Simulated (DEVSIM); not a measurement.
Structure: illuminated In0.49Ga0.51P n-on-p cell, one wavelength, with a back-surface field, at 350 K.

Layer 1 from the left is In0.49Ga0.51P, thickness (μm) 0.600, Nd (cm⁻³) 5.1e17, τn (s) 1.8e-11, τp (s) 2.6e-10, absorption coefficient (cm⁻¹) 20000. Layer 2 from the left is In0.49Ga0.51P, thickness (μm) 1.60, Na (cm⁻³) 3.5e16, τn (s) 3.4e-10, τp (s) 3.4e-10, absorption coefficient (cm⁻¹) 20000. Layer 3 from the left is In0.49Ga0.51P, thickness (μm) 0.510, Na (cm⁻³) 1.3e17, τn (s) 3.4e-10, τp (s) 3.4e-10, absorption coefficient (cm⁻¹) 20000.

Left contact: ohmic, minority hole recombination velocity 10 cm/s. Right contact: ohmic, minority electron recombination velocity 7e5 cm/s. Voltage is applied to the left contact. Recombination: SRH at mid-gap, radiative, Auger. Light enters at the left, 2.8e18 photons cm⁻² s⁻¹, one pass, no reflection. Mobility is constant in doping.

This is a model device: material constants are rounded textbook-type values typed into the input, and sizes, dopings and lifetimes were drawn at random. Values at 300 K; Nc and Nv go as T^1.5, mobilities as T to minus their exponent, the gap by Varshni's rule with the affinity fixed.

In0.49Ga0.51P: gap (eV) 1.89, affinity (eV) 4, permittivity 11.8, Nc (cm⁻³) 9e17, Nv (cm⁻³) 1.3e19, μn (cm²/Vs) 1500, μp (cm²/Vs) 80, T exponent of μn 1.66, T exponent of μp 2, B (cm³/s) 1e-10, Cn (cm⁶/s) 3e-30, Cp (cm⁶/s) 3e-30, Varshni α (eV/K) 0.0005, Varshni β (K) 250.

Simulated with DEVSIM: 1D drift-diffusion, Boltzmann statistics, complete ionisation; no tunnelling, impact ionisation, image-force lowering or self-heating.

### Question
What does the simulation give for the fill factor, the share of generated pairs collected at short circuit, the open-circuit voltage?

### Answer
fill factor 0.80; share of generated pairs collected at short circuit 0.460; open-circuit voltage 1.270 V.
